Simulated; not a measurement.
What biaxial strain −2.08 %, plane normal [111], relaxed out of plane does to SrTe

The reference is SrTe in the rock salt structure (space group Fm-3m, No. 225; a = 6.607 Å). Axes: x, y, z lie along the cube axes.

One thing is altered: biaxial strain −2.08 %, plane normal [111], relaxed out of plane (Cartesian); in-plane vectors clamped, the third vector and the atoms free.

The values are results of PBEsol, PAW, 420 eV (without spin-orbit coupling), not measurements. Settings: 9×9×9 k-points, 0.05 eV Fermi–Dirac smearing.

```tsv
quantity	base	changed	shift
volume per atom	36.05 Å³	35.23 Å³	-0.82 Å³
space group	Fm-3m (No. 225)	R-3m (No. 166)	–
energy relative to the base (free energy F)	0 meV/atom	+5.8 meV/atom	+5.8 meV/atom
band gap	1.57 eV	1.43 eV	-0.14 eV
gap character	–	indirect, Γ → F	–
smallest direct gap	2.33 eV	2.19 eV	-0.14 eV
electron mass	1.3 mₑ along k, 0.24 mₑ across (at X)	1.3 mₑ along k, 0.24 mₑ across (at X)	–
valence-band top at Γ (three highest levels, from the VBM)	0.00, 0.00, 0.00 eV	0.00, 0.00, -0.20 eV	–
valley order (the lowest conduction-band minima on the path, energy above the VBM, named in the base's zone)	X along ⟨100⟩ 1.57 eV; Γ 2.82 eV	X along [010] 1.43 eV; Γ 2.69 eV	–
out-of-plane strain	–	+1.92 %	–
ratio −ε⊥/ε∥	–	0.92	–
mean in-plane stress (compression positive)	–	+1.3 GPa	–
```

With Te present, leaving out spin-orbit coupling can change the band edges. Masses are band curvatures over ±0.01 Å⁻¹ around the edge. Along k means along the line from Γ to the band edge. No phonon test of stability was made. k-point labels follow each cell's own Brillouin zone.
